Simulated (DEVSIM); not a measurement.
Structure: TiN/Al2O3/p-InP capacitor, at 250 K.

```
layer (left to right)  material  thickness (nm)  Na (cm⁻³)
---------------------  --------  --------------  ---------
1                         Al2O3            28.0          -
2                           InP            5500     6.5e14
```

Metal gate on the left, work function 4.7 eV. Fixed charge at the semiconductor interface -1e10 cm⁻² (in units of +e); no interface traps.

Constants are typed, rounded textbook-type inputs, not results; the design itself was drawn at random and stands for no fabricated device. Values at 300 K; Nc and Nv go as T^1.5, mobilities as T to minus their exponent, the gap by Varshni's rule with the affinity fixed.

| parameter | Al2O3 | InP |
|---|---|---|
| gap (eV) | 6.8 | 1.344 |
| affinity (eV) | 1.35 | 4.38 |
| permittivity | 9 | 12.5 |
| Nc (cm⁻³) | - | 5.7e17 |
| Nv (cm⁻³) | - | 1.1e19 |
| Varshni α (eV/K) | - | 0.000363 |
| Varshni β (K) | - | 162 |

Simulated with DEVSIM: 1D Poisson equation in equilibrium, Boltzmann statistics, complete ionisation; no quantum confinement or tunnelling. Metal contacts follow the ideal Schottky-Mott rule: no Fermi-level pinning, no interface dipoles.

Problem. Tabulate band edges, carrier densities and field at -0.1 V on the gate.

Solution. Energies count from the Fermi level of the right contact; mesh points crowd at the junctions.

```csv
x (μm),Ec (eV),Ev (eV),n (cm⁻³),p (cm⁻³),field (V/cm)
0.000,3.450,-3.350,< 1e2,< 1e2,18000
0.001664,3.453,-3.347,< 1e2,< 1e2,18000
0.005513,3.460,-3.340,< 1e2,< 1e2,18000
0.01400,3.475,-3.325,< 1e2,< 1e2,18000
0.02427,3.493,-3.307,< 1e2,< 1e2,18000
0.02711,3.498,-3.302,< 1e2,< 1e2,18000
0.02841,0.470,-0.890,1.5e8,< 1e2,11000
0.03217,0.474,-0.886,1.2e8,< 1e2,11000
0.04015,0.483,-0.877,8.1e7,< 1e2,11000
0.06008,0.505,-0.855,2.9e7,< 1e2,11000
0.1098,0.558,-0.802,2500000,570,10000
0.3176,0.754,-0.606,280,5100000,8500
0.7527,1.033,-0.327,< 1e2,2.2e12,4400
1.839,1.155,-0.204,< 1e2,6.4e14,16
4.267,1.156,-0.204,< 1e2,6.5e14,≈ 0
5.024,1.156,-0.204,< 1e2,6.5e14,≈ 0
5.327,1.156,-0.204,< 1e2,6.5e14,≈ 0
5.448,1.156,-0.204,< 1e2,6.5e14,≈ 0
5.505,1.156,-0.204,< 1e2,6.5e14,≈ 0
5.520,1.156,-0.204,< 1e2,6.5e14,≈ 0
5.525,1.156,-0.204,< 1e2,6.5e14,≈ 0
5.528,1.156,-0.204,< 1e2,6.5e14,≈ 0
```
